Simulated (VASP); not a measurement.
# MgO: stress against strain

MgO (rock salt, Fm-3m, 9.227 Å³/atom and stress up to 0.22 GPa in the relaxed cell, cube axes along x, y and z) under a strain ε along a cube axis (axis z), the other axes held. r2SCAN in VASP (plane waves, PAW), 600 eV, 12×12×12 Γ-centred mesh, Gaussian smearing 0.05 eV; ions are relaxed, or left where forces stay under 0.02 eV/Å, within the symmetry of each cell. Stress is positive for a compressed cell.

Here s stands for strain and y for stress zz.

```csv
strain (%),stress zz (GPa)
-1.50,5.05
-1.00,3.19
-0.50,1.43
0.00,-0.22
0.50,-1.77
1.00,-3.22
1.50,-4.58
3.00,?
```

Problem. Using a straight line, estimate the missing y at s = 3.00 from the other rows, showing the fit.

Solution. Means: s 0, y -0.017. About the means, the sum of products is -22.455 and the sum of squares of s is 7.0000; the slope is their ratio. Least squares gives y = -0.017 - 3.2079·s. Residuals (row less fit): 0.255, -0.001, -0.157, -0.203, -0.149, 0.005, 0.249; standard error 0.207 (degrees of freedom: 5). The slope gives the elastic constant C11 = 321 ± 8 GPa (± standard error of the fit, which holds the terms cut off). At the withheld row, y = -0.017 - 3.2079 × 3.0 = -9.641 GPa. The calculation gives -8.18 GPa, 1.461 GPa above the prediction (11.0 % of the range of y in the table). The row lies outside the fitted rows, so this is an extrapolation. From the scatter of the fitted rows alone, a prediction at this place has a standard error of 0.323 GPa, so the miss is 4.5 times that.

A polynomial of degree 2 through the 12 other runs of the series gives -8.06 there, so most of the miss is curvature that the fit leaves out. Rows are the converged runs of the series near zero and its far end, less any whose ions stayed unrelaxed beside relaxed ones; series whose fitted rows scatter by over a few per cent of the range, as at a crossing or softening among them, aren't shown in this form. Most that stay on the fit to the last digits aren't either.
